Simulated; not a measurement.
The parent structure is ZrN in the rock salt structure (space group Fm-3m, No. 225).

ZrN is modelled in the cubic space group Fm-3m (No. 225), the rock salt structure, Pearson symbol cF8. Cell: a = b = c = 4.5947 Å, α = β = γ = 90.00°. N on 4a is coordinated by 6 Zr at 2.297 Å (octahedral). Zr on 4b is surrounded by 6 N at 2.297 Å (octahedral). (Neighbours: up to the widest gap in distance over summed covalent radii, below 1.35, at either atom; cation-cation and far metal-metal contacts left out.)
(The calculation used a cell of 2 atoms; values per cell refer to that cell.)

The other end (x = 1) is YN in the rock salt structure (space group Fm-3m, No. 225): 14.76 Å³/atom, gap 0.21 eV.

The values are results of PBE (PAW; 420 eV plane waves; scalar-relativistic without spin-orbit coupling), not measurements.

Y replaces a fraction x of Zr; each row is one arrangement (x, atoms in the cell, starting space group or random), fully relaxed.

One change was made to it. Results:

The mean first-shell distances amounts to Zr–N 2.324 Å (end compound 2.297 Å), Y–N 2.412 Å (end compound 2.453 Å); the deviation of the volume from the linear (Vegard-type) interpolation amounts to -1.4 %.

Task: Which of these changes matches the shifts?
A. x(Y) = 0.25, 8 atoms, Pm-3m
B. x(Y) = 0.5, 8 atoms, Pmmn
C. x(Y) = 0.25, 8 atoms, Pmmm

Result: B, x(Y) = 0.5, 8 atoms, Pmmn. For comparison, the mean first-shell distances in the other runs: x(Y) = 0.25, 8 atoms, Pmmm gives Zr–N 2.320 Å (end compound 2.297 Å), Y–N 2.366 Å (end compound 2.453 Å); x(Y) = 0.25, 8 atoms, Pm-3m gives Zr–N 2.331 Å (end compound 2.297 Å), Y–N 2.331 Å (end compound 2.453 Å).

Each cell is one ordered arrangement of few atoms, which overstates ordering effects compared with a random alloy. No phonon test of stability was made. The final runs are not spin-polarised. An odd electron count without spin: ZrN and YZr3N4. A zero or small gap of YN can be the functional's error rather than a property of the material.
